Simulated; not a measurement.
Consider Lu in the hcp (Mg type) structure (space group P6_3/mmc, No. 194; a = 3.5062 Å, c = 5.4820 Å; relaxed with 0.1 eV smearing). Axes: x lies along a and z along c of the hexagonal cell.

Structures relaxed with PBE (plane waves to 420 eV, PAW, no SOC).

Base:

Simulated powder pattern, Mo Kα, λ = 0.71073 Å (kinematic, ideal powder, no thermal factors, no anomalous dispersion; the 14 strongest lines at most, above 2 %, up to 2θ = 40°):

```csv
2θ (°),I/Imax (%),hkl
13.44,23,(100)
14.90,24,(002)
15.38,100,(101)
20.12,17,(102)
23.39,22,(110)
26.24,24,(103)
27.85,27,(112)
28.11,20,(201)
31.04,4.9,(202)
33.06,4.0,(104)
35.43,9.6,(203)
36.89,17,(211)
38.43,9.8,(114)
39.23,4.6,(212)
```

After one change:

Simulated powder pattern, Mo Kα, λ = 0.71073 Å (kinematic, ideal powder, no thermal factors, no anomalous dispersion; the 14 strongest lines at most, above 2 %, up to 2θ = 40°):

| 2θ (°) | I/Imax (%) |
|---|---|
| 13.50 | 23 |
| 14.87 | 24 |
| 15.42 | 100 |
| 20.13 | 17 |
| 23.49 | 22 |
| 26.23 | 24 |
| 27.92 | 27 |
| 28.22 | 20 |
| 31.13 | 4.8 |
| 33.02 | 4.0 |
| 35.50 | 9.6 |
| 37.04 | 17 |
| 38.44 | 9.8 |
| 39.37 | 4.5 |

**Question.** Which of these changes matches the shifts?
A. uniaxial strain ε_zz = +1.05 %
B. biaxial strain +3.83 %, plane normal [001], relaxed out of plane
C. biaxial strain −0.43 %, plane normal [001], relaxed out of plane
D. strain tensor (xx, yy, zz, yz, xz, xy) = (+0.74, −0.65, −0.51, −1.21, +0.26, +0.13) %

**Answer.** C, biaxial strain −0.43 %, plane normal [001], relaxed out of plane. Its volume per atom is 28.99 Å³ against 29.18 Å³, and its space group is P6_3/mmc (No. 194).

Whether these cells are dynamically stable was not tested.

The program is a code for electronic structure.
